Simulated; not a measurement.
A periodic model of molten W$_{30}$N$_{20}$: The frame is taken from the liquid, at a set temperature of 3300 K (mean kinetic temperature of the stretch 3627 K), run with the CHGNet potential and a short-range wall. N atoms were pushed apart under 1.9 Å during the dynamics, to hinder bonds among them. The volume is set by the preparation, not predicted. It is a model cell: composition and starting density were chosen by hand, and all elements were melted together. Formal charges leave 120 electrons over. Levels lie close to the Fermi energy in this frame, and no moments were tried. The stretch lasted under a few ps.

```
W3N2
1.0
    8.73987     0.00000     0.00000
    0.00000     8.73987     0.00000
    0.00000     0.00000     8.73987
W N
30 20
Direct
  0.85696   0.11087   0.47005
  0.07619   0.67103   0.33168
  0.24753   0.77018   0.13895
  0.98303   0.05131   0.73067
  0.90642   0.82328   0.06504
  0.15298   0.23998   0.30806
  0.39619   0.79212   0.41169
  0.67958   0.27539   0.66120
  0.76815   0.48912   0.89190
  0.48994   0.62882   0.74245
  0.58834   0.28531   0.33225
  0.96395   0.34095   0.79627
  0.67094   0.95238   0.29518
  0.69123   0.20613   0.04603
  0.37487   0.45596   0.04467
  0.27378   0.88808   0.81253
  0.94988   0.33603   0.11846
  0.18227   0.58355   0.62384
  0.86670   0.72926   0.54192
  0.95082   0.39882   0.48488
  0.18168   0.14638   0.98760
  0.37760   0.49659   0.42745
  0.58040   0.82300   0.03963
  0.13373   0.93713   0.41263
  0.64827   0.92856   0.66759
  0.06963   0.60878   0.92995
  0.17921   0.19396   0.59871
  0.40888   0.32862   0.75811
  0.63284   0.58647   0.20709
  0.41364   0.04101   0.22818
  0.85614   0.26807   0.32482
  0.07379   0.84299   0.58914
  0.51105   0.36936   0.54296
  0.64925   0.76447   0.81754
  0.62956   0.10339   0.48649
  0.35159   0.13378   0.78363
  0.92488   0.00853   0.27785
  0.74461   0.10365   0.83328
  0.62432   0.79393   0.47395
  0.60339   0.43961   0.06314
  0.82962   0.66795   0.33944
  0.38066   0.69018   0.93099
  0.93084   0.57631   0.70257
  0.13778   0.91623   0.97756
  0.16199   0.38364   0.08213
  0.27831   0.50125   0.84422
  0.34645   0.04178   0.43106
  0.31578   0.22481   0.15243
  0.16940   0.44514   0.42336
  0.86558   0.60757   0.09714
```

Method: PBE, scalar-relativistic without spin-orbit coupling (plane waves to 420 eV, PAW). Sampling: one k-point at (1/4, 1/4, 1/4); Fermi-Dirac width 0.1 eV; no spin polarisation. One k-point is coarse where levels lie close to the Fermi energy, as here: forces can move by some tenths of an eV/Å on a denser mesh.

Task: What static pressure (without the ions' kinetic part) does the frame have on this sampling and cutoff?

Result: 5.35 GPa

Task: Give the DFT forces beside those of the CHGNet potential, and the mean absolute difference of the components.

Result: 
```
atom     Fx     Fy     Fz  Fx CHGNet  Fy CHGNet  Fz CHGNet
----  -----  -----  -----  ---------  ---------  ---------
W1     2.82  -2.14  -0.04       2.02      -2.73       1.88
W2    -1.96  -4.50  -0.89      -1.86      -3.80      -0.59
W3     3.18   0.58  -3.12       2.46       0.82      -2.70
W4    -1.95  -4.39   1.13      -2.60      -3.69       2.02
W5     1.15   1.48   2.67       0.95       1.65       2.21
W6     0.50  -0.83  -1.39       0.49      -0.50      -1.06
W7     2.38  -1.02   1.17       2.54      -0.81       1.29
W8     2.10  -1.03   1.75       1.44      -1.48       1.62
W9    -2.97   4.53   1.17      -3.19       4.30       1.84
W10   -1.44   0.09   0.34      -0.87       0.54      -1.01
W11    2.46  -1.80   0.59       2.14      -0.03       0.01
W12    3.24  -0.68  -1.53       2.44      -1.89      -1.56
W13    3.37  -2.53   0.32       3.40      -2.16       0.62
W14   -0.22  -0.12  -3.30      -0.74      -0.97      -3.20
W15   -1.82   0.31   0.43      -0.80       0.24       1.27
W16    1.41   0.84  -2.12       2.20       0.05      -1.74
W17   -1.62   1.41   0.94      -2.01       1.94       0.43
W18   -1.81   1.59   3.92      -1.16       0.82       2.30
W19   -0.59   1.20   1.80      -1.56       1.53       0.79
W20   -1.66   2.08   0.94      -1.05       2.26       1.37
W21   -0.14   0.94  -1.47       0.18       0.95      -1.50
W22    2.42  -0.55  -2.34       2.22       1.16      -1.99
W23   -1.98  -0.38  -0.94      -2.12      -0.17      -2.14
W24   -1.19   3.86  -2.26      -0.59       3.82      -3.93
W25   -0.13   1.38  -0.13       0.39       0.86      -0.36
W26   -0.98  -2.48   0.25       0.14      -1.84       0.41
W27    1.13   0.12   0.59       2.72       0.76       0.90
W28   -2.29   1.75  -0.19       0.52       3.03      -0.47
W29    2.02   5.03   2.84       2.50       4.26       3.86
W30   -0.79   0.56  -2.72      -0.29      -0.05      -3.50
N31   -0.42   3.84  -3.30      -1.22       4.11      -4.06
N32   -1.37  -2.15   4.56      -1.64      -2.54       5.29
N33    0.78   0.47   0.66       1.19      -0.47       0.53
N34    0.88   0.46   0.47       1.07      -0.21       1.08
N35   -0.89   0.14   0.79      -0.77       0.35       0.62
N36   -1.28  -4.92   0.80      -2.79      -5.96       0.82
N37    0.27  -2.47  -0.45       0.00      -3.09      -1.20
N38   -0.19  -0.65  -0.83      -0.13       0.27      -0.53
N39    0.53   0.65   1.26       0.32       0.80       0.85
N40    0.01  -4.16  -1.56       0.33      -4.50      -2.06
N41    0.87  -1.33   0.34       0.55      -0.56      -0.28
N42    1.34   3.77   1.99       0.99       4.63       2.99
N43    0.18  -0.87   0.13       0.85      -0.80       1.31
N44   -2.51  -0.13   2.36      -2.85      -0.24       1.37
N45   -1.57   2.38  -0.89      -1.41       1.29      -0.56
N46   -0.87  -0.55  -3.12      -2.33      -0.60      -2.99
N47   -2.30  -0.11   2.63      -2.18       0.08       3.27
N48    3.34   0.92  -0.82       2.44       0.36      -0.48
N49   -2.27   1.31  -0.72      -2.97       0.21      -0.25
N50    0.83  -1.91  -2.71       0.60      -2.02      -2.79
```
(forces in eV/Å)
Mean absolute difference 0.562 eV/Å against an r.m.s. DFT component of 1.94 eV/Å.
